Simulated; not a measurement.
Starting geometry of a relaxation of a model of amorphous Si₃₀C₁₂N₂₄, as a machine-learned potential (CHGNet) left it. It is a model cell: composition and starting density were chosen by hand, and all elements were melted together.

```
C2N4Si5
1.0
    9.13881     0.00000     0.00000
    0.00000     9.13881     0.00000
    0.00000     0.00000     9.13881
Si C N
30 12 24
Direct
  0.99274   0.38571   0.98264
  0.07059   0.79169   0.74964
  0.26808   0.71104   0.31854
  0.96763   0.76071   0.34695
  0.87828   0.67278   0.92815
  0.15367   0.12829   0.07025
  0.16729   0.63884   0.54343
  0.73120   0.22913   0.44710
  0.63337   0.94423   0.89665
  0.03147   0.01421   0.53985
  0.34040   0.45019   0.49415
  0.80218   0.49214   0.22299
  0.52733   0.70740   0.48849
  0.19208   0.78531   0.06761
  0.56669   0.42777   0.68870
  0.81365   0.98935   0.14662
  0.93656   0.07561   0.86456
  0.88154   0.51608   0.58834
  0.02830   0.39775   0.43197
  0.38672   0.68991   0.79741
  0.26537   0.30704   0.20614
  0.43827   0.99934   0.30778
  0.41478   0.33243   0.92582
  0.56515   0.43378   0.26056
  0.21992   0.14619   0.43269
  0.70532   0.72956   0.71213
  0.41106   0.14587   0.59637
  0.73600   0.95180   0.43705
  0.74436   0.25291   0.78582
  0.28829   0.04146   0.79249
  0.62486   0.99418   0.08332
  0.20981   0.34782   0.38534
  0.91400   0.56367   0.37427
  0.37188   0.89332   0.02518
  0.48295   0.95283   0.12272
  0.41851   0.88883   0.86935
  0.42313   0.39569   0.12301
  0.53405   0.62551   0.68151
  0.08300   0.99694   0.73995
  0.74064   0.36059   0.60582
  0.98000   0.03355   0.05337
  0.36303   0.53594   0.06010
  0.40838   0.82601   0.39422
  0.58720   0.08105   0.41560
  0.74638   0.06215   0.79553
  0.91935   0.27071   0.85824
  0.35854   0.52931   0.91117
  0.49178   0.53950   0.39613
  0.03563   0.81060   0.51923
  0.23000   0.70915   0.70221
  0.86702   0.51744   0.04143
  0.11837   0.80204   0.24163
  0.05515   0.74179   0.93717
  0.29145   0.18087   0.92454
  0.10724   0.31235   0.10686
  0.68512   0.80841   0.54061
  0.72341   0.77893   0.89362
  0.81994   0.86666   0.28766
  0.06443   0.47274   0.60236
  0.85689   0.08572   0.48961
  0.41551   0.33834   0.62282
  0.29026   0.63344   0.14203
  0.27443   0.10974   0.24351
  0.87914   0.64610   0.72959
  0.59033   0.33711   0.85785
  0.72250   0.32530   0.28198
```

These are PBE, scalar-relativistic without spin-orbit coupling (plane waves to 420 eV, PAW) values and carry that method's errors. Sampling: the zone centre alone; Fermi-Dirac width 0.02 eV; no spin polarisation. The cell may change its volume and shape.

Bonds are counted up to Si-Si 2.60 Å, Si-C 2.19 Å, Si-N 2.40 Å, C-C 1.78 Å, C-N 1.76 Å, N-N 1.70 Å. Two cations that share two anions don't count as bonded, nor two that share one unless they lie closer than Si-Si 2.38 Å, Si-C 2.00 Å, C-C 1.63 Å.

Q: What does the relaxation do?

A: The energy falls by 115 meV/atom in 33 steps, and the largest force component goes from 2.73 to 0.019 eV/Å. The calculation finished and met its thresholds. The volume changes by +4.7 %, to 799.0 Å³ (the energy change holds a step of up to some meV/atom where a fresh plane-wave basis is taken at the new cell). Stress components of up to 0.0 GPa stay. Mean coordination at one set of cut-offs: Si 4.03 to 3.97, C 3.58 to 3.67, N 3.17 to 3.04. A later run seeded with moments lost them.

Q: Which 6 atoms move most, and how (Å, apart from the cell's own change and a common shift)?

A: 
| atom | dx | dy | dz |
|---|---|---|---|
| Si8 | 0.64 | 0.44 | 0.13 |
| N44 | -0.05 | -0.15 | -0.60 |
| Si14 | -0.42 | 0.32 | -0.06 |
| Si7 | 0.31 | -0.37 | 0.11 |
| C41 | 0.22 | -0.35 | -0.13 |
| N49 | -0.21 | 0.32 | 0.17 |
